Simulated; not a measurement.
A 64-atom cell of H on the As site in zinc-blende InAs, charge 0, off equilibrium (a step of a relaxation). These are PBE, PAW (plane waves to 420 eV) values and carry that method's errors. 2×2×2 shifted k-points, no spin polarisation. The relaxation began from host sites, with small random moves. Other starts of this defect can end lower.

```
64
Lattice="12.371 0.000 0.000 0.000 0.000 -12.371 0.000 12.371 0.000" Properties=species:S:1:pos:R:3 pbc="T T T"
In    -0.003     0.009     0.001
In     0.036     3.135    -3.070
In     3.111     3.129     0.045
In     3.088    -0.007    -3.095
H      1.577     4.640    -1.598
As     1.540     1.552    -4.641
As     4.644     1.540    -1.551
As     4.642     4.636    -4.631
In    -0.038     6.152    -0.031
In    -0.007     9.281    -3.098
In     3.097     9.273    -0.006
In     3.134     6.161    -3.129
As     1.538    10.827    -1.543
As     1.553     7.726    -4.641
As     4.633     7.727    -1.543
As     4.635    10.823    -4.647
In    -0.009    -0.001    -6.183
In     0.002     3.090    -9.287
In     3.098     3.096    -6.179
In     3.090    -0.005    -9.272
As     1.545     4.632    -7.737
As     1.545     1.545   -10.816
As     4.647     1.542    -7.733
As     4.637     4.647   -10.821
In     0.008     6.190    -6.184
In     0.003     9.286    -9.283
In     3.086     9.276    -6.190
In     3.088     6.187    -9.286
As     1.542    10.829    -7.726
As     1.543     7.724   -10.822
As     4.632     7.737    -7.734
As     4.638    10.834   -10.828
In     6.192    -0.004    -0.005
In     6.186     3.102    -3.094
In     9.272     3.099     0.000
In     9.280     0.009    -3.095
As     7.727     4.635    -1.552
As     7.741     1.549    -4.638
As    10.824     1.548    -1.538
As    10.831     4.641    -4.633
In     6.178     6.187     0.004
In     6.177     9.279    -3.094
In     9.273     9.284     0.005
In     9.273     6.180    -3.088
As     7.730    10.821    -1.539
As     7.738     7.739    -4.640
As    10.833     7.730    -1.544
As    10.829    10.822    -4.647
In     6.179    -0.005    -6.189
In     6.193     3.096    -9.283
In     9.276     3.088    -6.193
In     9.286     0.004    -9.282
As     7.735     4.635    -7.739
As     7.732     1.553   -10.831
As    10.831     1.550    -7.727
As    10.831     4.644   -10.820
In     6.180     6.181    -6.192
In     6.177     9.280    -9.276
In     9.286     9.278    -6.190
In     9.277     6.183    -9.287
As     7.732    10.829    -7.740
As     7.739     7.737   -10.823
As    10.832     7.733    -7.737
As    10.833    10.824   -10.821
```

Question: Which atoms (counted from 1) feel the largest forces, and how much energy is released by the end of this relaxation?

Answer: 
| atom | Fx | Fy | Fz | size (eV/Å) |
|---|---|---|---|---|
| In12 | -0.39 | 0.07 | 0.36 | 0.54 |
| In3 | -0.22 | -0.17 | -0.43 | 0.52 |
| In9 | 0.46 | 0.01 | 0.00 | 0.46 |
| As30 | 0.01 | -0.14 | -0.27 | 0.31 |
Relaxation lowers the energy by 0.69 eV.
